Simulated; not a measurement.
# SrZrO3, pressure series

Base system: SrZrO3 (space group I4/mcm, No. 140; a cell from a computed database, its experimental status unchecked).

```
SrZrO3
1.0
   -2.86823     2.86823     4.16181
    2.86823    -2.86823     4.16181
    2.86823     2.86823    -4.16181
Sr Zr O
2 2 6
Cartesian
  0.00000   2.86823   2.08090
  2.86823   0.00000   2.08090
  0.00000   0.00000   0.00000
  0.00000   0.00000   4.16181
  3.95440   1.08617   0.00000
 -1.08617   1.78205   4.16181
  1.78205   1.08617   4.16181
  1.08617   1.78205   0.00000
  0.00000   0.00000   2.08090
  0.00000   0.00000   6.24271
```

Cell and atoms are relaxed at each pressure.

All numbers come from PBEsol, PAW, 420 eV (no spin-orbit coupling).

Two rows of this table had their results exchanged by mistake.

| pressure | volume per atom (Å³) | shortest distance (Å) | band gap |
|---|---|---|---|
| pressure −2 GPa | 13.88 | 2.087 | 3.66 eV |
| pressure −1 GPa | 13.79 | 2.084 | 3.68 eV |
| pressure 0.3 GPa | 13.28 | 2.067 | 3.78 eV |
| pressure 0.7 GPa | 13.63 | 2.079 | 3.72 eV |
| pressure 1.5 GPa | 13.56 | 2.077 | 3.74 eV |
| pressure 3 GPa | 13.44 | 2.073 | 3.77 eV |
| pressure 5 GPa | 13.67 | 2.080 | 3.71 eV |
| pressure 7.5 GPa | 13.09 | 2.060 | 3.80 eV |

**Question.** Which two?

**Answer.** The rows for pressure 0.3 GPa and pressure 5 GPa: the volume has to fall steadily with pressure, so 13.67 Å³ belongs to pressure 0.3 GPa and 13.28 Å³ to pressure 5 GPa.

Load acts through the strain it causes; cell and atoms are relaxed under it. No phonon test of stability was made. No other phases were tried under pressure.
